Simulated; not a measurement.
Strongest site found for several adsorbates on fcc Ag (111).

Level of theory: PBE (plane waves to 420 eV, PAW).

Counted are starts at which the adsorbate stayed whole and on top. Thin slabs; no dispersion, zero-point or thermal terms; negative values mean binding.

```
adsorbate, area an adsorbate            reference  bonded to  E_ads (eV)  shortest bond to the host (Å)
----------------------------  -------------------  ---------  ----------  -----------------------------
NH3, 30 Å²                                 NH3(g)         Ag       -0.19                            ___
Si, 30 Å²                      an atom of silicon       3 Ag         ___                           2.46
NH2, 30 Å²                       NH3(g) − ½ H2(g)       2 Ag        0.95                           2.23
Br, 30 Å²                                ½ Br2(g)       3 Ag       -1.42                           2.77
Sn, 30 Å²                     an atom of beta tin       3 Ag         ___                           2.77
CH3, 30 Å²                       CH4(g) − ½ H2(g)         Ag        1.52                           2.18
Si, 7 Å²                       an atom of silicon       3 Ag        0.65                           2.78
CO, 7 Å²                                    CO(g)         Ag         ___                           2.16
CO, 30 Å²                                   CO(g)         Ag       -0.14                           2.15
```

Complete the blanks.


- NH3, 30 Å², shortest bond to the host (Å): 2.48
- Si, 30 Å², E_ads (eV): 1.38
- Sn, 30 Å², E_ads (eV): 0.42
- CO, 7 Å², E_ads (eV): 0.06
